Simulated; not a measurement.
Start from MgSe in the rock salt structure (space group Fm-3m, No. 225; a = 5.450 Å). Axes: x, y, z lie along the cube axes.

Calculations: plane-wave PAW DFT at the PBEsol level (unnamed code 420 eV), spin-orbit coupling left out.

Now apply this change: the cell is compressed by 3.00 % along z with no lateral relaxation; the atoms relax in the strained cell.

Problem. Predict the stress tensor and what it implies for the stiffness.

Solution. Stress of the strained cell less that of the base (GPa, compression positive):
```
   1.09    0.00    0.00
   0.00    1.09    0.00
   0.00    0.00    4.53
```

Then −Δσ_ii/ε with ε = -0.0300 gives secant stiffness values (nonlinear terms included at this strain): C33 ≈ 151 GPa, C13 ≈ 36 GPa and C23 ≈ 36 GPa.

As a check, the harmonic strain energy −½ V₀ Δσ:ε is 8.6 meV/atom; the computed energy rise is 8.1 meV/atom.

Whether these cells are dynamically stable was not tested.
